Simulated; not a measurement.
A structure of silicene on silicene (AA stacking, each atom straight above its equivalent in the other layer; silicene a predicted or substrate-bound sheet, here free) off equilibrium:

```yaml
crystal:
  lattice:
    - [3.84708, 0.00000, 0.00000]
    - [-1.92354, 3.33167, 0.00000]
    - [0.00000, 0.00000, 22.23000]
  atoms:
    - { symbol: Si, position: [0.33333, 0.66667, 0.40486] }
    - { symbol: Si, position: [0.66667, 0.33333, 0.42465] }
    - { symbol: Si, position: [0.33333, 0.66667, 0.57535] }
    - { symbol: Si, position: [0.66667, 0.33333, 0.59514] }
```

Calculation: PBE (plane waves to 420 eV, PAW). Spin–orbit coupling is left out. Its k-point mesh 12×12×1, Fermi–Dirac width 0.05 eV. A dipole correction is on.

Q: What forces act on the atoms (eV/Å, in the order given)?

A: 
```
atom     Fx     Fy      Fz
----  -----  -----  ------
Si1   0.000  0.000  -0.202
Si2   0.000  0.000   0.162
Si3   0.000  0.000  -0.162
Si4   0.000  0.000   0.202
```
